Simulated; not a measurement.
Band offset of GaAs/CdS (11-20) on GaAs by the potential line-up, from a (11-20) superlattice of 7 layers of GaAs and 7 of CdS (both in the wurtzite type), in-plane lattice that of GaAs; the cell holds Ga14As14Cd14S14 (GaAs held in this type, which need not be the stable form). Offsets are the edge of CdS less that of GaAs.

Values marked by level come from PBE (plane waves to 420 eV, PAW); HSE06 (plane waves to 420 eV, PAW). Geometries and values that name no level are of the first. Spin–orbit coupling is left out; PBE gaps are too small against experiment. Its k-point mesh 5×5×1, Fermi–Dirac width 0.01 eV. HSE06 ran on meshes of its own (3×3×1, 3×3×5); its edges and gaps are taken over the mesh and over extra points off it, mostly where PBE has its edges.

| quantity (eV) | GaAs | CdS |
|---|---|---|
| valence edge over the bulk's mean potential (HSE06) | 1.297 | 0.521 |
| conduction edge over the same (HSE06) | 2.305 | 2.632 |

In the superlattice the mean electrostatic potential energy in CdS lies -0.603 eV against that in GaAs (PBE).

Work out the offsets and the type of alignment.

Valence: 0.521 − (1.297) + (-0.603) = -1.379 eV. Conduction: 2.632 − (2.305) + (-0.603) = -0.276 eV. The junction is type II (staggered).
